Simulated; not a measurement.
The 1x1 (10-10) surface of wurtzite GaN (cut with top plane Ga + N)

Host crystal: wurtzite GaN, with a band gap (PBE, scalar-relativistic without spin-orbit coupling).

All values below come from PBE (plane waves to 420 eV, PAW).

Slab: 16 atoms, 9.3 Å thick at the start (thin: gaps and levels are the slab's own); k 6x4x1, smearing 0.01 eV, dipole-corrected; both faces buckled and already relaxed at the start; start symmetry kept, larger cells not searched; no spin, no spin-orbit, no U.

| Property | Value |
|---|---|
| gap of the slab on its k-mesh | 1.49 eV |
| highest filled level below the top vacuum level | 5.69 eV |
